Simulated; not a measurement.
Starting geometry of a relaxation of a model of amorphous Si24O48La, as a machine-learned potential (CHGNet) left it. It is a model cell: composition and starting density were chosen by hand, and all elements were melted together. Formal charges leave 3 electrons over.

```yaml
crystal:
  lattice:
    - [10.35252, 0.00000, 0.00000]
    - [0.00000, 10.35252, 0.00000]
    - [0.00000, 0.00000, 10.35252]
  atoms:
    - { symbol: Si, position: [0.70208, 0.62077, 0.97700] }
    - { symbol: Si, position: [0.90223, 0.69591, 0.38743] }
    - { symbol: Si, position: [0.29504, 0.05907, 0.58733] }
    - { symbol: Si, position: [0.76623, 0.19691, 0.60781] }
    - { symbol: Si, position: [0.46922, 0.28648, 0.62298] }
    - { symbol: Si, position: [0.01877, 0.05513, 0.69994] }
    - { symbol: Si, position: [0.03475, 0.89062, 0.19272] }
    - { symbol: Si, position: [0.59347, 0.88845, 0.97005] }
    - { symbol: Si, position: [0.14904, 0.59612, 0.53906] }
    - { symbol: Si, position: [0.20852, 0.48381, 0.03655] }
    - { symbol: Si, position: [0.11032, 0.78524, 0.77136] }
    - { symbol: Si, position: [0.95748, 0.17901, 0.14897] }
    - { symbol: Si, position: [0.65776, 0.54133, 0.26387] }
    - { symbol: Si, position: [0.99693, 0.65741, 0.00961] }
    - { symbol: Si, position: [0.45443, 0.53154, 0.47759] }
    - { symbol: Si, position: [0.53145, 0.53438, 0.75103] }
    - { symbol: Si, position: [0.59031, 0.97970, 0.24728] }
    - { symbol: Si, position: [0.22595, 0.23362, 0.15631] }
    - { symbol: Si, position: [0.31206, 0.99367, 0.29011] }
    - { symbol: Si, position: [0.70451, 0.24109, 0.30771] }
    - { symbol: Si, position: [0.66796, 0.81504, 0.48831] }
    - { symbol: Si, position: [0.09994, 0.24346, 0.92283] }
    - { symbol: Si, position: [0.35601, 0.71909, 0.91595] }
    - { symbol: Si, position: [0.55216, 0.00287, 0.69957] }
    - { symbol: O, position: [0.42739, 0.63880, 0.80263] }
    - { symbol: O, position: [0.87431, 0.08400, 0.63933] }
    - { symbol: O, position: [0.01952, 0.91596, 0.77681] }
    - { symbol: O, position: [0.30524, 0.60331, 0.01055] }
    - { symbol: O, position: [0.96872, 0.02332, 0.14306] }
    - { symbol: O, position: [0.52937, 0.58656, 0.34840] }
    - { symbol: O, position: [0.81912, 0.75817, 0.50882] }
    - { symbol: O, position: [0.63006, 0.58240, 0.11139] }
    - { symbol: O, position: [0.07623, 0.54924, 0.09213] }
    - { symbol: O, position: [0.32079, 0.14155, 0.23503] }
    - { symbol: O, position: [0.32412, 0.00703, 0.44474] }
    - { symbol: O, position: [0.13980, 0.04048, 0.60024] }
    - { symbol: O, position: [0.30115, 0.57499, 0.48645] }
    - { symbol: O, position: [0.18330, 0.91618, 0.24100] }
    - { symbol: O, position: [0.08328, 0.23767, 0.22506] }
    - { symbol: O, position: [0.27512, 0.38309, 0.13716] }
    - { symbol: O, position: [0.96244, 0.24362, 0.00215] }
    - { symbol: O, position: [0.79825, 0.60206, 0.30809] }
    - { symbol: O, position: [0.85616, 0.58652, 0.99340] }
    - { symbol: O, position: [0.24041, 0.80770, 0.85695] }
    - { symbol: O, position: [0.44320, 0.92165, 0.24453] }
    - { symbol: O, position: [0.02545, 0.79925, 0.06345] }
    - { symbol: O, position: [0.45255, 0.81941, 0.98775] }
    - { symbol: O, position: [0.33283, 0.20950, 0.61927] }
    - { symbol: O, position: [0.58907, 0.16238, 0.64371] }
    - { symbol: O, position: [0.78555, 0.32193, 0.69407] }
    - { symbol: O, position: [0.03716, 0.62157, 0.42628] }
    - { symbol: O, position: [0.54695, 0.58044, 0.60018] }
    - { symbol: O, position: [0.69610, 0.77272, 0.93774] }
    - { symbol: O, position: [0.47320, 0.37122, 0.49000] }
    - { symbol: O, position: [0.20845, 0.16996, 0.00880] }
    - { symbol: O, position: [0.64394, 0.95941, 0.09995] }
    - { symbol: O, position: [0.59239, 0.13445, 0.28050] }
    - { symbol: O, position: [0.39699, 0.98015, 0.68258] }
    - { symbol: O, position: [0.67703, 0.90412, 0.35476] }
    - { symbol: O, position: [0.48307, 0.38171, 0.74819] }
    - { symbol: O, position: [0.06187, 0.18555, 0.78295] }
    - { symbol: O, position: [0.59202, 0.99305, 0.85068] }
    - { symbol: O, position: [0.15067, 0.39686, 0.90853] }
    - { symbol: O, position: [0.03262, 0.66856, 0.85233] }
    - { symbol: O, position: [0.14564, 0.73118, 0.62866] }
    - { symbol: O, position: [0.65933, 0.53771, 0.84714] }
    - { symbol: O, position: [0.82371, 0.21908, 0.21088] }
    - { symbol: O, position: [0.09894, 0.47663, 0.62554] }
    - { symbol: O, position: [0.94809, 0.81930, 0.30049] }
    - { symbol: O, position: [0.75612, 0.22359, 0.45551] }
    - { symbol: O, position: [0.64673, 0.91861, 0.61015] }
    - { symbol: O, position: [0.65618, 0.38572, 0.27658] }
    - { symbol: La, position: [0.93799, 0.45725, 0.76036] }
```

These are PBE, scalar-relativistic without spin-orbit coupling (plane waves to 420 eV, PAW) values and carry that method's errors. Sampling: the zone centre alone; Fermi-Dirac width 0.02 eV; collinear spin, started from a total moment of 1 μB (at the end a net moment of 1.0 μB). The cell is held.

Bonds are counted up to Si-Si 2.60 Å, Si-O 1.94 Å, Si-La 3.20 Å, O-O 1.58 Å, O-La 3.00 Å, La-La 3.96 Å. Two cations that share two anions don't count as bonded, nor two that share one unless they lie closer than Si-Si 2.38 Å, Si-La 3.11 Å, La-La 3.85 Å.

Question: What does the relaxation do?

Answer: The energy falls by 34 meV/atom in 50 steps, and the largest force component goes from 1.46 to 0.023 eV/Å. Self-consistency was reached. Stress components of up to 1.6 GPa stay. Mean coordination at one set of cut-offs (metal atoms count anions alone where O, N, F or Cl are present): Si 3.96 to 3.96, O 2.08 to 2.04, La 5.00 to 4.00. A later run seeded with moments kept them.

Question: Which 6 atoms move most, and how (Å, apart from the cell's own change and a common shift)?

Answer: 
```csv
atom,dx,dy,dz
O71,0.66,1.34,0.20
O36,0.57,-0.59,0.63
O49,-0.49,0.53,0.74
O26,0.88,-0.06,-0.49
O61,-0.03,-0.83,0.50
O58,0.56,0.16,-0.60
```
